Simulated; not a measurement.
We consider BePd (model structure, within 0.1 Å of Pm-3m, No. 221, 2 atoms in the cell), described by PBE (plane waves, PAW).

Settings: plane-wave cutoff 520 eV, scalar-relativistic PAW data made under PBE.

Cell (relaxed at this level):

```
BePd
1.0
    2.79806     0.00000     0.00000
    0.00000     2.79806     0.00000
    0.00000     0.00000     2.89268
Be Pd
1 1
Direct
  0.50000   0.50000   0.50000
  0.00000   0.00000   0.00000
```

Question: Predict the bulk modulus.

Answer: 
* **bulk modulus**: 173 GPa

Note: the bulk modulus is −V dP/dV from two relaxed cells at ±2 % in volume.

The computed numbers hold no vibrational or temperature effects.

A model structure was made by putting elements into a prototype or built by hand; it is no filed structure, need not be a known phase, and can be a saddle point held by its symmetry.
